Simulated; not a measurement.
## (GaN)4/(InN)4 zinc blende (001) superlattice on GaN (GaN and InN held in this type, which need not be the stable form)

A (001) superlattice of 4 double layers of GaN and 4 of InN (both in the zinc blende type), in-plane lattice that of GaN; the cell holds Ga4N8In4 (GaN and InN held in this type, which need not be the stable form).

All values below come from PBE (plane waves to 420 eV, PAW). Spin–orbit coupling is left out; PBE gaps are too small against experiment. Its k-point mesh 10×10×2, Fermi–Dirac width 0.01 eV.

- period = 20.32 Å
- in-plane lattice vector = 3.216 Å
- strain of bulk InN held on this lattice, in plane and along the normal = -9.91 %, then +11.13 %
- PBE gap of the superlattice over the mesh and listed points off it = 0.05 eV

```xyz
16
Lattice="3.2163 0.0000 0.0000 0.0000 3.2163 0.0000 0.0000 0.0000 20.3203" Properties=species:S:1:pos:R:3 pbc="T T T"
Ga     0.0000     0.0000     0.0705
N      1.6082     0.0000     1.2105
Ga     1.6082     1.6082     2.3474
N      0.0000     1.6082     3.4846
Ga     0.0000     0.0000     4.6218
N      1.6082     0.0000     5.7587
Ga     1.6082     1.6082     6.8986
N      0.0000     1.6082     8.0224
In     0.0000     0.0000     9.4389
N      1.6082     0.0000    10.8402
In     1.6082     1.6082    12.2421
N      0.0000     1.6082    13.6447
In     0.0000     0.0000    15.0473
N      1.6082     0.0000    16.4493
In     1.6082     1.6082    17.8506
N      0.0000     1.6082    19.2670
```
